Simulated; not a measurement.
A periodic model of liquid or glassy (it is in mid-quench) In24O38Ge: The frame is taken from the quench, at a set temperature of 1740 K (mean kinetic temperature of the ramp that ends there 1832 K), run with the CHGNet potential and a short-range wall. O atoms were pushed apart under 1.9 Å during the dynamics, to hinder bonds among them. The volume is set by the preparation, not predicted. It is a model cell: composition and starting density were chosen by hand, and all elements were melted together. Levels lie close to the Fermi energy in this frame, and no moments were tried. The stretch lasted under a few ps.

```xyz
63
Lattice="9.6316 0.0000 0.0000 0.0000 9.6316 0.0000 0.0000 0.0000 9.6316" Properties=species:S:1:pos:R:3 pbc="T T T"
In     0.8500     3.9971     4.5369
In     0.7673     0.9253     6.9317
In     6.6590     2.2356     0.3046
In     5.5891     5.2591     8.8201
In     1.4496     1.0074     3.4177
In     3.7789     1.6608     8.3539
In     3.6444     3.0741     2.4251
In     4.4124     3.4788     5.5237
In     7.4375     9.5091     7.2532
In     6.0574     7.1348     5.8493
In     4.8827     6.1056     2.9004
In     7.2856     8.2351     1.2044
In     4.4092     0.2217     5.3506
In     7.6898     3.8054     6.7867
In     7.8203     5.0611     2.8561
In     0.6270     9.5628     0.5621
In     3.6156     7.7682     8.4692
In     1.9779     5.0212     7.3733
In     1.3353     6.1868     1.5622
In     4.2557     9.1534     1.8492
In     7.5361     1.5365     3.8462
In     8.9549     6.8100     8.4727
In     9.5735     3.2267     0.0502
In     9.4302     8.0186     4.1882
O      8.1675     8.1412     5.9429
O      6.7938     6.9935     3.8436
O      4.4341     2.5750     0.8713
O      3.9774     3.9756     7.6944
O      2.8823     2.7978     4.2791
O      9.5078     5.0540     7.0425
O      2.9291     1.0416     6.6180
O      1.8567     1.8832     1.5819
O      8.6760     1.2883     0.1459
O      5.1350     8.7405     6.8381
O      6.0346     1.7175     5.6402
O      7.4610     2.8752     2.3422
O      6.8998     7.2304     8.5566
O      8.4235     3.9001     4.4703
O      1.4134     3.1439     8.1523
O      2.2353     7.0675     6.9826
O      7.3766     3.9391     8.8615
O      2.8018     9.4083     9.3041
O      1.1095     6.2440     4.2074
O      1.1677     5.8835     9.1899
O      3.0116     5.1459     2.3148
O      0.5933     1.9733     5.0251
O      4.3056     0.7498     3.3078
O      3.3818     5.2140     5.1864
O      1.7768     8.9414     5.1662
O      0.2970     8.7014     8.2363
O      4.2749     7.3896     0.6422
O      6.0079     0.8183     8.6737
O      0.0249     4.4316     2.0344
O      5.4253     4.1512     3.6160
O      6.3541     5.5126     1.3095
O      6.3657     0.1359     1.9235
O      8.5304     1.5828     6.6450
O      1.8623     8.5241     2.3201
O      6.1063     5.2267     6.7826
O      4.0949     7.7876     4.5429
O      9.0354     0.1270     3.0861
O      9.0082     7.1940     2.3401
Ge     2.4818     7.0493     5.0356
```

Method: PBE, scalar-relativistic without spin-orbit coupling (plane waves to 420 eV, PAW). Sampling: the zone centre alone; Fermi-Dirac width 0.1 eV; no spin polarisation. One k-point is coarse where levels lie close to the Fermi energy, as here: forces can move by some tenths of an eV/Å on a denser mesh.

### Question
What static pressure (without the ions' kinetic part) does the frame have on this sampling and cutoff?

### Answer
-1.35 GPa

### Question
Give the DFT forces beside those of the CHGNet potential, and the mean absolute difference of the components.

### Answer

```tsv
atom	Fx	Fy	Fz	Fx CHGNet	Fy CHGNet	Fz CHGNet
In1	0.79	0.54	-0.62	0.91	0.12	-0.54
In2	2.61	-0.22	-0.54	2.23	-0.18	-0.51
In3	-0.51	-0.39	2.85	-0.45	-0.30	2.90
In4	0.51	-0.02	1.48	0.59	-0.05	1.29
In5	0.69	-1.53	0.22	0.71	-1.12	0.41
In6	0.31	0.69	2.41	0.19	0.77	2.25
In7	-1.46	1.43	3.03	-1.58	1.51	3.45
In8	1.86	0.21	0.33	1.55	0.31	0.02
In9	-1.73	1.57	1.49	-1.46	1.45	1.32
In10	1.01	-0.88	-1.03	0.79	-0.74	-1.06
In11	-0.08	-0.67	-0.38	-0.10	-0.72	-0.19
In12	1.02	-2.54	0.00	1.10	-2.48	0.05
In13	-1.29	1.09	-1.85	-1.05	1.12	-1.90
In14	1.71	-0.59	-1.97	1.72	-0.49	-1.67
In15	-1.17	0.06	-0.51	-1.11	0.15	-0.70
In16	2.22	0.27	1.00	2.02	0.21	0.84
In17	-0.67	0.94	-2.44	-0.48	0.67	-2.02
In18	0.56	-1.15	0.71	0.61	-1.13	0.33
In19	0.15	0.20	2.05	0.01	0.30	1.77
In20	-1.64	-0.96	-2.32	-1.61	-1.07	-2.02
In21	-0.10	0.01	0.55	-0.08	0.26	0.44
In22	1.20	-1.11	-1.93	1.11	-1.14	-1.60
In23	1.22	0.60	1.19	1.04	0.44	0.97
In24	-0.43	0.53	0.92	-0.35	0.59	0.64
O25	-0.35	-0.70	-0.20	-0.47	-0.72	0.15
O26	-0.97	-1.02	-0.44	-0.97	-0.96	-0.40
O27	3.55	-1.84	-6.36	3.58	-1.97	-6.90
O28	0.33	-0.52	0.42	0.32	-0.81	0.49
O29	-1.52	-0.14	0.26	-1.45	-0.22	0.46
O30	-1.37	0.52	-0.47	-1.67	0.65	-0.70
O31	0.09	0.63	0.35	0.16	0.60	0.69
O32	-1.12	-0.29	-0.20	-1.24	-0.45	-0.13
O33	0.58	0.34	-0.23	0.69	0.27	-0.14
O34	0.93	-1.72	1.63	0.79	-1.62	1.63
O35	-0.13	0.41	-1.01	-0.17	0.37	-0.92
O36	-0.83	0.06	-1.88	-0.72	-0.21	-1.71
O37	0.89	0.68	1.05	0.71	0.55	0.96
O38	-0.80	0.07	2.08	-0.80	0.01	2.08
O39	-0.61	-1.98	0.59	-0.31	-1.95	0.72
O40	1.05	-0.21	-1.10	1.06	-0.15	-1.35
O41	0.56	-0.53	0.33	0.53	-0.50	0.16
O42	0.09	2.19	0.55	0.07	2.16	0.20
O43	-0.37	-0.06	0.35	-0.26	-0.03	0.38
O44	-0.67	0.68	0.55	-0.48	0.67	0.68
O45	0.37	0.85	-0.29	0.33	0.81	-0.40
O46	0.08	0.07	-0.22	-0.01	-0.15	-0.36
O47	-0.78	1.81	2.18	-1.02	1.64	1.94
O48	-1.98	2.33	0.74	-2.02	2.81	0.98
O49	-1.38	-1.18	-1.08	-1.32	-1.25	-1.12
O50	-1.07	0.80	0.47	-1.06	0.80	0.42
O51	1.30	-0.85	1.96	1.28	-0.49	1.80
O52	-0.73	-0.24	-1.04	-0.75	-0.23	-1.02
O53	1.13	-0.24	-1.22	1.17	-0.17	-1.20
O54	-0.42	-0.38	0.47	-0.28	-0.16	0.53
O55	-0.49	1.06	-0.22	-0.35	1.21	-0.24
O56	-0.71	0.62	0.11	-0.21	0.67	0.06
O57	-1.78	0.57	0.83	-1.86	0.69	0.93
O58	-0.15	0.15	-1.35	-0.10	0.27	-1.35
O59	0.23	0.24	-1.24	0.27	0.17	-1.13
O60	0.03	-1.50	-0.92	0.12	-1.46	-0.68
O61	-0.36	1.28	0.49	-0.45	1.07	0.26
O62	-0.84	-0.98	-2.50	-0.95	-0.87	-2.09
Ge63	1.46	0.93	1.92	1.55	0.43	1.87
```
(forces in eV/Å)
Mean absolute difference 0.133 eV/Å against an r.m.s. DFT component of 1.23 eV/Å.
